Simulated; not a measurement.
Structures of equal composition on the (111)B surface of zinc-blende InP (P plane on top): 2x2 Mg adatom at H3; 2x2 Mg adatom at T4. The slabs share one bottom face, and each structure is named by its start. These are constructed structures in small cells; real faces may alloy, dewet or reconstruct in larger ones, and not all known structures of the face are among them. Slabs of about 14 Å with all that they carry, Fermi-Dirac smearing of 0.025 eV. Bottom of the slabs: H caps. Relaxed from the named starts with such symmetry as they have, on meshes of like density; energies extrapolated to zero smearing; no spin-orbit coupling, no U. Spin-polarised runs, if any, are marked in brackets, and their order is one that fits the cell; the others ran without spin. Where a second, spin-polarised start was run, the lower counts.

Host crystal: zinc-blende InP, with a band gap (PBE, scalar-relativistic without spin-orbit coupling).

These are PBE (plane waves to 420 eV, PAW) values and carry that method's errors.

Task: Order them by energy per 1x1 cell (lowest first) at the level PBE.

Result: 2x2 Mg adatom at H3 (0.000 eV [spin, 1.0 μB a 2x2 cell], a narrow gap of 0.21 eV by band count), 2x2 Mg adatom at T4 (0.102 eV [spin, 1.0 μB a 2x2 cell], a narrow gap of 0.06 eV by band count)
